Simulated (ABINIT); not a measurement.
# ABINIT run on Te (P3_221, 3 atoms in the cell): self-consistent single point

Method of the run: PBEsol, PAW (JTH v2.0 PBE PAW, files made for PBE) (plane waves; ABINIT 10.0.3).

Input as run:

```
# Te, JTH v2.0 PBE PAW
pp_dirpath "./"
pseudos "Te.GGA_PBE-JTH.xml"
acell 8.4034794148 8.4034794148 11.1775788491
rprim
         1.0000000000    0.0000000105    0.0000000000
        -0.5000000091    0.8660253985    0.0000000000
         0.0000000000    0.0000000000    1.0000000000
natom 3
ntypat 1
znucl 52
typat 1 1 1
xcart
         2.2605359626    0.0000000238    1.8629298082
        -1.1302680019    1.9576815579    9.3146490409
         3.0714716702    5.3199451159    5.5887894245
ecut 40 Ry
pawecutdg 80 Ry
pawxcdev 0
ixc -116133
occopt 7
tsmear 0.1 eV
nband 14
kptopt 1
ngkpt 6 6 4
nshiftk 1
shiftk 0 0 0
nstep 100
tolvrs 1.0e-11
prtwf 0
prtden 0
prtvol 1
enunit 2
```

Log, with long lists cut:

```
 Symmetries : space group P3_2 2 1 (#154); Bravais hP (primitive hexag.)

 -outvars: echo values of preprocessed input variables --------
            acell      8.4034794148E+00  8.4034794148E+00  1.1177578849E+01 Bohr
             ecut      2.00000000E+01 Hartree
           enunit           2
              ixc     -116133
         kptrlatt        6    0    0      0    6    0      0    0    4
          kptrlen      4.47103154E+01
            natom           3
            nband          14
            ngfft          36      36      48
          ngfftdg          48      48      64
             nkpt          24
            nstep         100
             nsym           6
           ntypat           1
           occopt           7
        pawecutdg      4.00000000E+01 Hartree
         pawxcdev           0
            rprim      1.0000000000E+00  1.0500000000E-08  0.0000000000E+00
                      -5.0000000910E-01  8.6602539850E-01  0.0000000000E+00
                       0.0000000000E+00  0.0000000000E+00  1.0000000000E+00
          spgroup         154
           tolvrs      1.00000000E-11
           tsmear      3.67493254E-03 Hartree
            typat      1  1  1
           useylm           1
             xred      2.6900000000E-01  1.7164543363E-11  1.6666666667E-01
                       7.4582932423E-12  2.6900000001E-01  8.3333333333E-01
                       7.3100000001E-01  7.3100000002E-01  5.0000000000E-01
            znucl       52.00000

== DATASET  1 ==================================================================

 Real(R)+Recip(G) space primitive vectors, cartesian coordinates (Bohr,Bohr^-1):
 R(1)=  8.4034794  0.0000001  0.0000000  G(1)=  0.1189983  0.0687037  0.0000000
 R(2)= -4.2017398  7.2776266  0.0000000  G(2)= -0.0000000  0.1374074  0.0000000
 R(3)=  0.0000000  0.0000000 11.1775788  G(3)=  0.0000000  0.0000000  0.0894648
 Unit cell volume ucvol=  6.8359150E+02 bohr^3
 Angles (23,13,12)=  9.00000000E+01  9.00000000E+01  1.20000000E+02 degrees

 Coarse grid specifications (used for wave-functions):

 getcut: wavevector=  0.0000  0.0000  0.0000  ngfft=  36  36  48
         ecut(hartree)=     20.000   => boxcut(ratio)=   2.12796

 Fine grid specifications (used for densities):

 getcut: wavevector=  0.0000  0.0000  0.0000  ngfft=  48  48  64
         ecut(hartree)=     40.000   => boxcut(ratio)=   2.00626

   5.94888140E+03                                ecore*ucvol(ha*bohr**3)

_setup2: Arith. and geom. avg. npw (full set) are    2920.465    2920.443

--- !BeginCycle
solver: {iscf: 17, nstep: 100, nline: 4, wfoptalg: 10, }
tolerances: {tolvrs: 1.00E-11, }
...

     iter   Etot(hartree)      deltaE(h)  residm     nres2
 ETOT  1  -24.970300965072    -2.497E+01 4.584E-02 8.451E-01
 ETOT  2  -25.011954255354    -4.165E-02 8.309E-03 1.145E-01
 ETOT  3  -25.011768716935     1.855E-04 8.676E-04 1.324E-03
 ETOT  4  -25.011773431069    -4.714E-06 5.338E-04 1.706E-04
 ETOT  5  -25.011774564550    -1.133E-06 1.743E-04 7.691E-06
 ETOT  6  -25.011774602366    -3.782E-08 1.192E-04 1.430E-06
 ETOT  7  -25.011774626130    -2.376E-08 4.386E-05 5.231E-08
 ETOT  8  -25.011774626557    -4.266E-10 3.388E-05 1.353E-08
 ETOT  9  -25.011774626448     1.091E-10 1.936E-05 2.059E-10
 ETOT 10  -25.011774626331     1.170E-10 1.471E-05 8.364E-11
 ETOT 11  -25.011774626257     7.337E-11 8.299E-06 1.070E-12

 At SCF step   11       nres2   =  1.07E-12 < tolvrs=  1.00E-11 =>converged.

 Cartesian components of stress tensor (hartree/bohr^3)
  sigma(1 1)=  2.53388335E-05  sigma(3 2)=  0.00000000E+00
  sigma(2 2)=  2.53388345E-05  sigma(3 1)=  0.00000000E+00
  sigma(3 3)=  1.08129404E-05  sigma(2 1)=  9.91754320E-14

 ----iterations are completed or convergence reached----

 reduced coordinates (array xred) for    3 atoms
       0.269000000004      0.000000000017      0.166666666665
       0.000000000007      0.269000000014      0.833333333332
       0.731000000011      0.731000000021      0.499999999999
 cartesian forces (eV/Angstrom) at end:
    1      0.20210703277963     0.00000000212370     0.00000000000000
    2     -0.10105351822763     0.17502982361577    -0.00000000000000
    3     -0.10105351455200    -0.17502982573946    -0.00000000000000
 frms,max,avg= 1.1668655E-01 2.0210703E-01   0.000E+00  0.000E+00  0.000E+00 e/A
 length scales=  8.403479414800  8.403479414800 11.177578849100 bohr
              =  4.446929779167  4.446929779167  5.914919974161 angstroms
 Fermi (or HOMO) energy (hartree) =  -0.26053   Average Vxc (hartree)=  -0.34269
 Eigenvalues (hartree) for nkpt=  24  k points:
 kpt#   1, nband= 14, wtk=  0.00694, kpt=  0.0000  0.0000  0.0000 (reduced coord)
  -0.76710   -0.64496   -0.64496   -0.37725   -0.36594   -0.36594   -0.32653   -0.32653
  -0.29490   -0.22594   -0.22594   -0.20392   -0.07951   -0.07951
      occupation numbers for kpt#   1
   2.00000    2.00000    2.00000    2.00000    2.00000    2.00000    2.00000    2.00000
   2.00000    0.00000    0.00000    0.00000    0.00000    0.00000
 prteigrs : prtvol=0 or 1, do not print more k-points.

 Fermi (or HOMO) energy (eV) =  -7.08930   Average Vxc (eV)=  -9.32519
 Eigenvalues (   eV  ) for nkpt=  24  k points:
 kpt#   1, nband= 14, wtk=  0.00694, kpt=  0.0000  0.0000  0.0000 (reduced coord)
 -20.87392  -17.55013  -17.55013  -10.26545   -9.95779   -9.95779   -8.88541   -8.88540
  -8.02475   -6.14826   -6.14826   -5.54884   -2.16367   -2.16367
 prteigrs : prtvol=0 or 1, do not print more k-points.

--- !EnergyTerms
comment             : Components of total free energy in Hartree
kinetic             :  7.25848593137366E+00
hartree             :  1.57246772445628E+00
xc                  : -1.21072946929375E+01
Ewald energy        : -2.48463529131320E+01
psp_core            :  8.70239227574354E+00
local_psp           : -1.59104622010071E+00
spherical_terms     : -4.00037875046392E+00
internal            : -2.50117266450606E+01
'-kT*entropy'       : -4.72770081415088E-05
total_energy        : -2.50117739220688E+01
total_energy_eV     : -6.80604981212951E+02
...

-Cartesian components of stress tensor (GPa)         [Pressure= -6.0304E-01 GPa]
- sigma(1 1)=  7.45494093E-01  sigma(3 2)=  0.00000000E+00
- sigma(2 2)=  7.45494123E-01  sigma(3 1)=  0.00000000E+00
- sigma(3 3)=  3.18127638E-01  sigma(2 1)=  2.91784146E-09

 Calculation completed.
```

The run converged in 11 iterations.

The starting cell comes from a database of published, mostly measured structures (it also holds non-ambient and calculated ones), without a prior relaxation at this level. The potentials were made for another functional than the one used.

Cost on one core of a shared machine: roughly 60 s.
